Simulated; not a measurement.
## Pb: pressure series

Start from Pb in the fcc (Cu type) structure (space group Fm-3m, No. 225; a = 4.991 Å).

Cell and atoms are relaxed at each pressure.

Calculations: r2SCAN, scalar-relativistic without spin-orbit coupling.

Notes on the quantities. enthalpy: H = E + PV relative to the base's energy.

```csv
case,enthalpy,lattice parameter a
base,–,4.991 Å
pressure −2 GPa,-0.40 eV/atom,…
pressure −1 GPa,-0.20 eV/atom,5.029 Å
pressure 1.8 GPa,+0.34 eV/atom,4.931 Å
pressure 4.2 GPa,+0.78 eV/atom,4.865 Å
pressure 9 GPa,+1.62 eV/atom,4.762 Å
pressure 18 GPa,+3.06 eV/atom,4.624 Å
pressure 30 GPa,+4.84 eV/atom,4.496 Å
pressure 45 GPa,+6.88 eV/atom,4.382 Å
pressure 60 GPa,+8.79 eV/atom,4.296 Å
```

Question: What belongs in the blanks?

Answer: 
- pressure −2 GPa, lattice parameter a: 5.074 Å

Load acts through the strain it causes; cell and atoms are relaxed under it. Whether these cells are dynamically stable was not tested. Measured, Pb leaves this structure (for hcp) near 14 GPa (room temperature; as listed in arXiv:1906.07825).
